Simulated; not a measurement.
## Point defects in PbTiO3

Take a 15-atom supercell of PbTiO3 in the cubic perovskite structure (space group Pm-3m, No. 221; a = 3.9350 Å) at its relaxed geometry as the base.

One neutral defect a cell, atoms relaxed at fixed cell.

Computed with plane-wave PAW DFT at the r2SCAN level (unnamed code 500 eV), spin-orbit coupling left out.

| case | largest displacement of a host atom from its site in the perfect cell | pressure | energy gained by relaxation |
|---|---|---|---|
| perfect supercell | – | 0.0 GPa | – |
| Ti on a O site (antisite), symmetric start | 0.44 Å | 14.5 GPa | 1.95 eV |
| Re on a Ti site, symmetric start | 0.13 Å | 4.0 GPa | 0.06 eV |
| O on a Ti site (antisite), symmetric start | 0.27 Å | -1.8 GPa | 0.28 eV |

Other magnetic orders, which the real material may have, were not ruled out. In so small a cell the defect repeats every few ångströms: this is an ordered compound, not a dilute defect. A case with no gap was solved on a k-mesh chosen for an insulator, which is coarse for it. The defect started on the symmetric site and kept its symmetry, so it may sit on a saddle. Seeded moments were not kept for O on a Ti site (antisite). No Hubbard U is applied, and correlation can decide whether such a compound is a metal. Spin-polarised in the final run: Ti on a O site (antisite), Re on a Ti site and O on a Ti site (antisite); the other runs are not. Many cubic perovskites are stable only at high temperature; tilts and polar distortions were not tested. This is not the structure that PbTiO3 has at room temperature and ambient pressure.
